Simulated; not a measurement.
Here is the system:

End structure of a constructed model of the (100) surface of fcc Ni, ferromagnetic, from a spin-polarised start, a pseudomorphic layer of Mn in the host's stacking (bottom of the slab: a bare face, its two planes held):

```xyz
7
Lattice="2.4886 0.0000 0.0000 0.0000 2.4886 0.0000 0.0000 0.0000 27.0000" Properties=species:S:1:pos:R:3 pbc="T T T"
Ni     1.2443     1.2443     8.0441
Ni     0.0000     0.0000     9.8038
Ni     1.2443     1.2443    11.5716
Ni     0.0000     0.0000    13.3326
Ni     1.2443     1.2443    15.0844
Ni     0.0000     0.0000    16.8710
Mn     1.2443     1.2443    18.6827
```

Set-up: 7 atoms, 10.9 Å thick at the start; mesh 15x15x1; 0.1 eV smearing; dipole correction on; 2 atoms held, the rest relaxed; start symmetry kept, larger cells not searched; spin-polarised, ending with the Mn moment (about 3.1 μB) against those of the Ni layers below, except the Ni layer next to it, which turned to follow the Mn (0.3 μB), about 0.6 μB a cell net; orders that need a larger cell were not tried, no spin-orbit, no U. In PBE it lies 0.09 eV a 1x1 cell over the lowest computed structure of the same composition (the same kind of Mn layer, from another magnetic start), so this is not the magnetic ground state.

What work function of the top face does PBE give?

4.46 eV
